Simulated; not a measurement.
(Ti,Al)C: Al7TiC8

A hypothetical 32-atom cell of (Ti,Al)C started in the rock salt structure, site fractions Ti 0.125, Al 0.875, short-range order -0.05 in the first shell of the mixed sites (0 is random, a negative value favours unlike neighbours), space group Fmmm at the end, an ordered arrangement that its symmetry holds.

These are PBE (plane waves to 420 eV, PAW) values and carry that method's errors. Spin–orbit coupling is left out; the runs are not spin-polarised. Its k-point mesh 5×5×5, Fermi–Dirac width 0.05 eV.

* **volume per atom**: 9.83 Å³
* **Al–C bonds**: 2.143 Å on average, from 2.130 to 2.158 (84)
* **C–Ti bonds**: 2.139 Å on average, from 2.133 to 2.142 (12)
* **structure type after relaxation**: still rock salt, slightly distorted: each metal atom keeps six carbon neighbours

```xyz
32
Lattice="4.2850 -4.2751 -4.2751 4.2850 4.2751 4.2751 4.2850 -4.2944 4.2944" Properties=species:S:1:pos:R:3 pbc="T T T"
Al     6.4274    -6.4276     0.0150
Al     4.2850    -2.1427    -2.1311
Ti     4.2850    -4.3048    -0.0103
Al     6.4146    -2.1454     0.0079
Al     6.4146    -4.2865     2.1490
Al     8.5699    -2.1523     2.1422
Al     2.1553    -2.1454     0.0079
Al     4.2850    -0.0064     0.0051
Ti     4.2850    -2.1272     2.1672
Al     6.4274    -0.0043     2.1419
Al     6.4274    -2.1526     4.2901
Al     0.0000     0.0051    -0.0064
Al     2.1425    -0.0043     2.1419
Al     4.2850     2.1440     2.1324
Al     4.2850    -0.0046     4.2898
Al     6.4402    -0.0114     6.4241
C      8.5699    -4.2978     2.1602
C      6.4274    -0.0028    -0.0028
C      6.4266    -2.1499     2.1446
C      4.2850    -4.2790    -2.1432
C      8.5699    -2.1626     4.2905
C      6.4266    -4.2821     0.0123
C      4.2850     0.0057     2.1415
C      2.1425    -2.1348    -2.1348
C      6.4282    -0.0070     4.2874
C      4.2850    -2.1641     0.0266
C      4.2850    -4.2678     2.1303
C      2.1425     2.1403     2.1403
C      4.2850     2.1409     4.2717
C      2.1425    -0.0028    -0.0028
C      2.1433    -2.1499     2.1446
C      4.2850    -2.1529     4.3001
```
